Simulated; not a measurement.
Unnamed-code run on CaO (Fm-3m, 2 atoms in the cell): self-consistent single point.

Method of the run: PBE0, default PAW files made with PBE (plane waves; the unnamed code).

```xyz
2
Lattice="0.0000 2.3754 2.3754 2.3754 0.0000 2.3754 2.3754 2.3754 0.0000" Properties=species:S:1:pos:R:3 pbc="T T T"
Ca     0.0000     0.0000     0.0000
O      2.3754     2.3754     2.3754
```

Reference input (self-consistent single point, DFT, PBE0, plane waves, default PAW files made with PBE): basis.ecutwfc = 420 eV; kpoints.mp_grid.grid = 8 8 8; hamiltonian.xc = pbe0; hamiltonian.pseudopotentials = {kind: paw} (the program's default PAW files); scf.occupations.method = fixed. This run's input differs from it in these lines:

Unnamed-code input:
```diff
@@ -10,3 +10,3 @@
 basis:
-  ecutwfc: 420.0
+  ecutwfc: 335.0
 kpoints:
```

The program printed (abridged):

```
   [... inner SCF lines left out ...]
SCF 1 stopped early in 3 iterations: F = -2387.549967 eV  dr2 = 1.90e-4
Functional: x = 0.75 pbe(κ = 0.804, μ = 0.2195149727645171) + 0.25 exact, c = pbe(β = 0.06672455060314922)
Exchange kernel: α = 0.2500, full range, Wigner–Seitz truncation, v(0) = 19873.0418 eV·Å³, q-mesh 8×8×8, nearest image of the exchange supercell L = 26.87 Å, …
SCF 2 stopped early in 7 iterations: F = -2388.509378 eV  dr2 = 5.76e-7
hybrid outer 1: dexx = +1.056e-2 eV, tail = 1.95e-5 eV
Exchange kernel: α = 0.2500, full range, Wigner–Seitz truncation, v(0) = 19873.0418 eV·Å³, q-mesh 8×8×8, nearest image of the exchange supercell L = 26.87 Å, …
SCF 3 converged in 3 iterations: F = -2388.509464 eV  dr2 = 4.56e-9
hybrid outer 2: dexx = +4.353e-7 eV, tail = 1.89e-8 eV, Δε = 2.76e-3 eV (about 9.64e-5 eV left of the loop's levels)
hybrid SCF converged: 2 outer / 10 inner (+3 warm-up), last move |dexx| = 4.35e-7 eV, tail = 1.89e-8 eV
Stability not checked (fock_operator)
Free energy (F): -2388.509464 eV
Frozen-core exchange: fock
Internal energy: -2388.509464 eV  (E = F + TS)
E sigma→0 (E₀):  -2388.509464 eV
Fermi energy:    6.637288 eV
--- Forces (eV/Å), atoms counted from 1 ---
  atom   1  Ca    -0.00000000     0.00000000    -0.00000000
  atom   2  O      0.00000000    -0.00000000    -0.00000000
--- Stress (GPa, compression-positive) ---
        3.452843       0.000000      -0.000000
       -0.000000       3.452843      -0.000000
        0.000000      -0.000000       3.452843
  P = ⅓ Tr σ = 3.4528 GPa (34.528 kbar)
  The stress holds the Pulay correction. Without it, at fixed plane waves, as pw.x and ABINIT print it: P = -2.5923 GPa
```

The run converged, with 13 iterations in all over 3 SCF loops. Against the reference run the free energy rises by 64.1 meV/atom, the pressure goes from 3.55 to 3.45 GPa and the gap on the mesh goes from 6.050 to 6.037 eV.

The starting cell comes from a database of computed structures (which also holds hypothetical and non-ambient phases and stackings), without a prior relaxation at this level. Its lattice was rescaled by a random factor within 2.5 % of one. The unnamed code's pressure includes its estimate of the finite-basis (Pulay) stress. Without the estimate this run gives -2.59 GPa. The cutoff lies below the one recommended for these files.

Cost on one core of a shared machine: roughly 50 s.
